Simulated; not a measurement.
**YN, response to strain**

Start from YN in the rock salt structure (space group Fm-3m, No. 225; a = 4.906 Å). Axes: x, y, z lie along the cube axes.

Strains are applied to the cell and any free atomic positions relax.

All numbers come from an electronic-structure code, PBE, PAW, cutoff 420 eV, no spin-orbit coupling.

Candidates:
(a) isotropic strain −3.72 %
(b) strain tensor (xx, yy, zz, yz, xz, xy) = (−1.09, −0.53, +1.04, −0.66, −1.16, +1.78) %
(c) strain tensor (xx, yy, zz, yz, xz, xy) = (−1.58, +0.49, −0.03, +0.64, +1.53, −0.11) %
(d) isotropic strain +0.86 %
(e) isotropic strain +0.55 %

Notes on the quantities. energy relative to the base: free energy F.

Question: Order them by energy relative to the base, lowest first.

Answer: (e) isotropic strain +0.55 % (+2.0 meV/atom), (d) isotropic strain +0.86 % (+4.8 meV/atom), (c) strain tensor (xx, yy, zz, yz, xz, xy) = (−1.58, +0.49, −0.03, +0.64, +1.53, −0.11) % (+10 meV/atom), (b) strain tensor (xx, yy, zz, yz, xz, xy) = (−1.09, −0.53, +1.04, −0.66, −1.16, +1.78) % (+15 meV/atom), (a) isotropic strain −3.72 % (+103 meV/atom)

A case with no gap was solved on a k-mesh chosen for an insulator, which is coarse for it. No phonon test of stability was made. All final runs are without spin polarisation.
